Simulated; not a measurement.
A structure of (LuN)4/(HfC)4 rock salt (001) superlattice on LuN off equilibrium:

```yaml
crystal:
  lattice:
    - [3.36711, 0.00000, 0.00000]
    - [0.00000, 3.36711, 0.00000]
    - [0.00000, 0.00000, 18.67137]
  atoms:
    - { symbol: Lu, position: [0.00000, 0.00000, 0.00000] }
    - { symbol: N, position: [0.50000, 0.50000, 0.00000] }
    - { symbol: Lu, position: [0.50000, 0.50000, 0.12750] }
    - { symbol: N, position: [0.00000, 0.00000, 0.12750] }
    - { symbol: Lu, position: [0.00000, 0.00000, 0.25501] }
    - { symbol: N, position: [0.50000, 0.50000, 0.25501] }
    - { symbol: Lu, position: [0.50000, 0.50000, 0.38251] }
    - { symbol: N, position: [0.00000, 0.00000, 0.38251] }
    - { symbol: Hf, position: [0.00000, 0.00000, 0.50751] }
    - { symbol: C, position: [0.50000, 0.50000, 0.50751] }
    - { symbol: Hf, position: [0.50000, 0.50000, 0.63001] }
    - { symbol: C, position: [0.00000, 0.00000, 0.63001] }
    - { symbol: Hf, position: [0.00000, 0.00000, 0.75250] }
    - { symbol: C, position: [0.50000, 0.50000, 0.75250] }
    - { symbol: Hf, position: [0.50000, 0.50000, 0.87500] }
    - { symbol: C, position: [0.00000, 0.00000, 0.87500] }
```

Level of theory: PBE (plane waves to 420 eV, PAW). Scalar-relativistic, without spin–orbit coupling. Its k-point mesh 11×11×2, Fermi–Dirac width 0.05 eV.

**Question.** What forces act on the atoms (eV/Å, in the order given), and what is the pressure?

**Answer.** 
| atom | Fx | Fy | Fz |
|---|---|---|---|
| Lu1 | 0.000 | 0.000 | 0.455 |
| N2 | 0.000 | 0.000 | -0.211 |
| Lu3 | 0.000 | 0.000 | -0.026 |
| N4 | 0.000 | 0.000 | 0.067 |
| Lu5 | 0.000 | 0.000 | 0.026 |
| N6 | 0.000 | 0.000 | -0.067 |
| Lu7 | 0.000 | 0.000 | -0.455 |
| N8 | 0.000 | 0.000 | 0.211 |
| Hf9 | 0.000 | 0.000 | -0.300 |
| C10 | 0.000 | 0.000 | 0.235 |
| Hf11 | 0.000 | 0.000 | 0.112 |
| C12 | 0.000 | 0.000 | -0.086 |
| Hf13 | 0.000 | 0.000 | -0.112 |
| C14 | 0.000 | 0.000 | 0.086 |
| Hf15 | 0.000 | 0.000 | 0.300 |
| C16 | 0.000 | 0.000 | -0.235 |

Pressure: -3.14 GPa.
